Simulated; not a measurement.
Step 3 of the relaxation of Al on the Zr site + O vacancy in polar orthorhombic ZrO2, charge 0: positions (Å) and forces (eV/Å). The numbers are results of PBE, PAW (plane waves to 420 eV), not measurements. 2×2×2 shifted k-points, spin-polarised from a moment of 1 μB. The relaxation began from the geometry relaxed at the charge before, with small random moves.

```
95
Lattice="10.6476 0.0000 0.0000 0.0000 10.1959 0.0000 0.0000 0.0000 10.2564" Properties=species:S:1:pos:R:3:forces:R:3 pbc="T T T"
Al     0.4687     1.0232     1.2388    0.1500   -0.1918   -0.1200
Zr     2.4998     1.3593     3.9012    0.2149   -0.2116    0.1560
Zr     2.7969     3.7509     1.3985    0.1869    0.1181   -0.1401
Zr     5.1811     3.7721     3.9260   -0.0089    0.1004    0.0978
O      0.7146     0.3840     2.9583   -0.0623    0.1383    0.0439
O      1.0101     2.4796     0.1696   -0.1019    0.1415    0.0999
O      1.5606     2.8098     2.7589   -0.4676    0.0753   -0.0719
O      1.9427     0.2181     0.5177    0.1003   -0.0179   -0.0069
O      3.4573     4.8364     3.1168   -0.0548   -0.0935   -0.0667
O      3.7694     2.4088     0.0865   -0.0039    0.0517    0.1048
O      4.2014     2.4065     2.6516   -0.0482    0.0141   -0.0297
O      4.5721     4.8133     0.5415   -0.0247   -0.0425    0.0839
Zr     0.1381     1.3406     6.4784    0.0647   -0.1678    0.0630
Zr     2.4836     1.3630     9.0530    0.0342   -0.1860   -0.1010
Zr     2.8021     3.7265     6.4778   -0.0112    0.2410   -0.0040
Zr     5.1434     3.7669     9.0453   -0.1073    0.0842   -0.1912
O      0.7567     0.2871     8.1874   -0.0224    0.0324    0.0221
O      1.2035     2.6747     5.2769   -0.1668    0.0976   -0.1338
O      1.4623     2.7412     7.8366   -0.0467   -0.0167   -0.0244
O      1.8696     0.2477     5.5965   -0.0267    0.1463   -0.0585
O      3.3969     4.8083     8.2069    0.0480   -0.0622    0.0794
O      3.8405     2.3741     5.2152   -0.0410   -0.0080   -0.0876
O      4.1111     2.3848     7.7798    0.0060    0.0244    0.0155
O      4.5646     4.7924     5.6828    0.0367   -0.0623   -0.0311
Zr     0.1497     6.4701     1.3218    0.0397    0.2212   -0.0951
Zr     2.5004     6.4738     3.8944    0.1408    0.0578    0.2198
Zr     2.8659     8.8132     1.3443   -0.0265   -0.0299   -0.0916
Zr     5.1664     8.8412     3.9153   -0.0788   -0.1779    0.1477
O      0.7749     5.4759     3.0678   -0.1401   -0.3114    0.1580
O      1.1921     7.7891     0.0560   -0.0315   -0.0199    0.0433
O      1.4931     7.8656     2.6320   -0.0325   -0.0429   -0.0003
O      1.8858     5.3403     0.5136   -0.0105   -0.0823    0.0849
O      3.4137     9.8945     3.1072   -0.0588    0.1027    0.0464
O      3.8558     7.4630     0.0660    0.0243   -0.0136    0.0301
O      4.1586     7.4789     2.6391    0.0411   -0.0148   -0.0148
O      4.5914     9.8877     0.5518    0.0741    0.0922    0.0555
Zr     0.1562     6.4641     6.4943    0.0667   -0.0651   -0.0325
Zr     2.4811     6.4274     9.0280    0.0233    0.0711   -0.1591
Zr     2.8102     8.8488     6.4719    0.0297   -0.0930    0.0267
Zr     5.1665     8.8538     9.0259   -0.0710   -0.0400   -0.0846
O      0.7290     5.3940     8.2471   -0.0777   -0.0800    0.0975
O      1.1889     7.7987     5.1910   -0.0653    0.0417   -0.0719
O      1.4776     7.7889     7.7453   -0.0229    0.0322    0.0595
O      1.8578     5.3307     5.5878    0.1128    0.0729    0.1193
O      3.3856     9.8968     8.2367    0.0027    0.0357    0.0438
O      3.8444     7.4739     5.2106   -0.0154   -0.0110   -0.0755
O      4.1359     7.4898     7.7602    0.0140    0.0106    0.0053
O      4.5755     9.8792     5.6932    0.0297    0.0731    0.0015
Zr     5.4899     1.3448     1.3536   -0.1469   -0.1554   -0.0612
Zr     7.7902     1.2816     3.9871   -0.1759   -0.1155    0.0857
Zr     8.0924     3.8168     1.3418   -0.0536    0.1189   -0.1645
Zr    10.6048     3.8404     3.9746   -0.0197    0.0310   -0.0377
O      6.0580     0.2751     3.1304    0.1530    0.1803   -0.0131
O      6.4111     2.7241     0.0849    0.0952   -0.0106    0.0886
O      6.9236     2.6410     2.6385    0.1694   -0.0189    0.0027
O      7.2457     0.3262     0.5595    0.0021    0.0652    0.0496
O      8.7960     4.7613     3.1350    0.1954   -0.3197   -0.0839
O      8.9976     2.5458     0.0281    0.0061    0.0649    0.1951
O      9.8703     4.8673     0.5277   -0.0562   -0.1329    0.1011
Zr     5.4533     1.3577     6.5017   -0.1054   -0.1062    0.0298
Zr     7.8229     1.3824     9.0495   -0.1081   -0.1359   -0.1200
Zr     8.1460     3.7441     6.4518   -0.0797    0.1584    0.0742
Zr    10.4625     3.7001     9.1134    0.1166    0.0821   -0.1501
O      6.0386     0.3298     8.2728    0.0531    0.0468    0.0354
O      6.4871     2.7005     5.2153    0.1205   -0.0329   -0.0908
O      6.7818     2.7355     7.7646    0.0573   -0.0136    0.0278
O      7.2164     0.2970     5.7410    0.0567    0.1013   -0.1105
O      8.7125     4.7990     8.2238    0.0364   -0.0730    0.0149
O      9.1851     2.4069     5.1010    0.0962   -0.0353   -0.2751
O      9.4482     2.3737     7.7415   -0.0099    0.0370   -0.0147
O      9.8988     4.7922     5.7233    0.0371   -0.0730   -0.1206
Zr     5.4910     6.4622     1.3123   -0.1002    0.1089    0.0371
Zr     7.8572     6.4404     3.8882   -0.0657    0.2022    0.1670
Zr     8.1630     8.8970     1.3463   -0.0140   -0.0326   -0.0605
Zr    10.5302     8.9084     3.8748    0.0628   -0.1611    0.1046
O      6.1372     5.3571     3.0603   -0.0030   -0.0282   -0.0083
O      6.5107     7.8394     0.0555    0.0189   -0.0401    0.0232
O      6.8288     7.8021     2.6194    0.0240    0.0215   -0.0118
O      7.2345     5.4497     0.5231    0.0706   -0.1400    0.0943
O      8.7485     9.9055     3.1279   -0.0918    0.1997    0.0317
O      9.1679     7.5526     0.0682   -0.0108   -0.0215    0.0297
O      9.4915     7.5172     2.6350    0.0080   -0.0358   -0.0009
O      9.9487    10.0024     0.5431   -0.0460    0.0998    0.0998
Zr     5.4766     6.4509     6.4776   -0.0639    0.0374   -0.0535
Zr     7.8470     6.4525     9.0175   -0.0517    0.1819   -0.1487
Zr     8.1570     8.8207     6.4752    0.0014   -0.0810    0.0130
Zr    10.4809     8.8962     9.0678    0.0835   -0.0702   -0.1417
O      6.0568     5.4255     8.2473    0.0206   -0.0415    0.0868
O      6.5216     7.8009     5.1854    0.0207   -0.0060   -0.0396
O      6.7977     7.8146     7.7446    0.0330   -0.0261    0.0442
O      7.2287     5.3909     5.6524    0.0646   -0.0753    0.0154
O      8.7224     9.9005     8.2427   -0.0122    0.0555    0.0475
O      9.1874     7.4688     5.1988   -0.0240    0.0321   -0.0554
O      9.4586     7.5051     7.7674    0.0059    0.0224    0.0566
O      9.8826     9.9016     5.6476    0.0144    0.1004   -0.0065
```

The cell's energy here lies 0.13 eV above the relaxed end, reached after 10 steps.
